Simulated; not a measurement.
A self-consistent single point of MnO (Fm-3m, 4 atoms in the cell) with the unnamed code.

Method of the run: PBE, PAW files (plane waves; the unnamed code).

The change in words: lattice scaled by 0.98. Reference geometry:
```yaml
crystal:
  lattice:
    - [4.39560, 2.19780, 2.19780]
    - [2.19780, 4.39560, 2.19780]
    - [2.19780, 2.19780, 4.39560]
  atoms:
    - { symbol: Mn, position: [0.00000, 0.00000, 0.00000], spin: 5.0 }
    - { symbol: Mn, position: [0.50000, 0.50000, 0.50000], spin: -5.0 }
    - { symbol: O, position: [0.25000, 0.25000, 0.25000] }
    - { symbol: O, position: [0.75000, 0.75000, 0.75000] }
```
(The spins are starting values, not results.)

Reference input (self-consistent single point, DFT, PBE, plane waves, PAW files): kpoints.mp_grid.grid = 7 7 7; hamiltonian.xc = pbe; hamiltonian.pseudopotentials = {kind: paw} (the program's default PAW files); magnetization.spin_polarized = true; scf.occupations.method = fermi_dirac; scf.occupations.width = 0.01 eV. This run's input differs from it in these lines:

```diff
@@ -2,5 +2,5 @@
   lattice:
-    - [4.39560000, 2.19780000, 2.19780000]
-    - [2.19780000, 4.39560000, 2.19780000]
-    - [2.19780000, 2.19780000, 4.39560000]
+    - [4.30768800, 2.15384400, 2.15384400]
+    - [2.15384400, 4.30768800, 2.15384400]
+    - [2.15384400, 2.15384400, 4.30768800]
   atoms:
```

Log, with long lists cut:

```
SCF iter   1: F=—  HF=-8932.695184 eV  |F-HF|=—  |Δ(HF+E_count)|=         —  Δρ=8.94e-2 (↑8.94e-2 ↓8.94e-2)  dr2=9.78e0  dr2_m=9.71e-2  M=0.000 μB ∫|m|=8.803 μB  β_m=0.30  ethr=3.10e-3  ⟨swp⟩=5.0  Hψ=5197  notcnv=0  defer=30
Mixer restart at iter 1: flushing history
all-band conjugate gradients solve this SCF's bands
preconditioner: auto → none
   [... lines left out ...]
SCF iter   7: F=—  HF=-8932.465721 eV  |F-HF|=—  |Δ(HF+E_count)|=   7.50e-6  Δρ=1.59e-5 (↑1.59e-5 ↓1.59e-5)  dr2=3.87e-8  dr2_m=8.10e-8  M=0.000 μB ∫|m|=8.864 μB  β_m=0.94  ethr=2.02e-8  ⟨swp⟩=2.3  Hψ=2048  notcnv=0  defer=216
SCF iter   8: F=-8932.465721 eV  HF=-8932.465721 eV  |F-HF|=5.09e-10  |Δ(HF+E_count)|=   8.55e-8  Δρ=1.30e-6 (↑1.30e-6 ↓1.30e-6)  dr2=9.10e-11  dr2_m=5.72e-10  M=0.000 μB ∫|m|=8.864 μB  ethr=9.21e-11  ⟨swp⟩=7.0  Hψ=6310  notcnv=0
SCF 1 converged in 8 iterations: F = -8932.465721 eV  dr2 = 9.10e-11
Magnetization: 0.0000 μB (21.0000 up, 21.0000 down)
Absolute magnetization: 8.8673 μB (∫|ρ↑−ρ↓|, with the PAW one-centre terms)
Spin contamination: 4.6238 ħ² per cell (⟨S²⟩ above its minimum at these occupations)
Per-site moments (μB) at R_I (Å): [(3.941862653439526, 0.88846065), (-3.9418626534395256, 0.8884606499999997), (5.526936740120718e-16, 0.88846065), (-5.45566500198581e-16, 0.8884606499999997)]
Free energy (F): -8932.465721 eV
Internal energy: -8932.465721 eV  (E = F + TS)
E sigma→0 (E₀):  -8932.465721 eV
Fermi energy:    14.976009 eV
--- Forces (eV/Å), atoms counted from 1 ---
  atom   1  Mn    -0.00000000    -0.00000000     0.00000000
   [... zero for the other atoms too ...]
--- Stress (GPa, compression-positive) ---
       16.358234      -2.588530      -2.588530
       -2.588530      16.358234      -2.588530
       -2.588530      -2.588530      16.358234
  P = ⅓ Tr σ = 16.3582 GPa (163.582 kbar)
  The stress holds the Pulay correction. Without it, at fixed plane waves, as pw.x and ABINIT print it: P = 15.7887 GPa
```

The run converged in 8 iterations. Against the reference run the free energy rises by 40.1 meV/atom, the pressure goes from 4.80 to 16.36 GPa and the gap on the mesh goes from 0.982 to 1.028 eV.

The starting cell has typed, rounded lattice constants, without a prior relaxation at this level. Its lattice was rescaled by a random factor within 2.5 % of one. For this run, on top of that: lattice scaled by 0.98. The magnetic order is the one reached from the typed start; others were not searched systematically. With a pressure of about 16 GPa the cell is away from its equilibrium volume at this level. The unnamed code's pressure includes its estimate of the finite-basis (Pulay) stress. Without the estimate this run gives 15.79 GPa.

Keys are those of the unnamed code.
